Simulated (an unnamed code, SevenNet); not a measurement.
For ZnSnO3 (R-3, No. 148; start mp-14628), the machine-learned potential SevenNet-0 (trained on PBE and PBE+U data) gives:

| Property | Value |
|---|---|
| equilibrium lattice constant a | 5.376 Å |
| lattice parameter c | 14.286 Å |

Problem. What does LDA (unnamed code, PAW) give for the same quantities?

Solution. 
- lattice constant a: 5.256 Å (drops by 2.2 %)
- lattice parameter c: 13.837 Å (drops by 3.1 %)

Changes are worked out from the printed values.

Unless a cell is named, each level is at its own relaxed cell (SevenNet-0 11.92, LDA 11.03 Å³/atom).

Caveats: the relaxation could not lower the start's symmetry, so the cell can be a saddle point above a distorted one (SevenNet-0, LDA). The unnamed code's density-functional and Hartree–Fock values are scalar-relativistic unless marked +SOC, with PAW data made under PBE.

A start named mp-… is a Materials Project structure, which can be a computed phase never made.
